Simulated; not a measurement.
The reference is LiBr in the rock salt structure (space group Fm-3m, No. 225).

```
CELL_PARAMETERS angstrom
      0.00000     2.75554     2.75554
      2.75554     0.00000     2.75554
      2.75554     2.75554     0.00000
ATOMIC_POSITIONS crystal
  Br 0.00000 0.00000 0.00000
  Li 0.50000 0.50000 0.50000
```

Cartesian axes are those of the cell as printed.

The values are results of PBE, PAW, 420 eV (no SOC), not measurements.

Base values:

The band gap is 4.91 eV and the electron mass is 0.35 mₑ (at Γ).

Now apply this change: uniaxial strain ε_xx = +3.82 %, all other strain components held at zero; the atoms relax in the strained cell.

Q: What happens to the band gap?

A: The band gap shrinks by 0.21 eV (4.91 eV → 4.70 eV).

Q: Estimate the effect on the electron mass.

A: The electron mass becomes 0.34 mₑ along x, 0.36 mₑ across (at Γ) (base: 0.35 mₑ (at Γ)).

Q: What does the calculation give for the valence-band top at Γ after the change?

A: The valence-band top at Γ (three highest levels, from the VBM) is 0.00, -0.09, -0.09 eV.

Q: Predict the new stress.

A: The stress (xx, yy, zz, yz, xz, xy; compression positive) comes out as (-1.26, -0.61, -0.61, 0.00, 0.00, 0.00) GPa.

Masses are band curvatures over ±0.01 Å⁻¹ around the edge. Gaps are read on the SCF mesh and a high-symmetry path. No phonon test of stability was made.
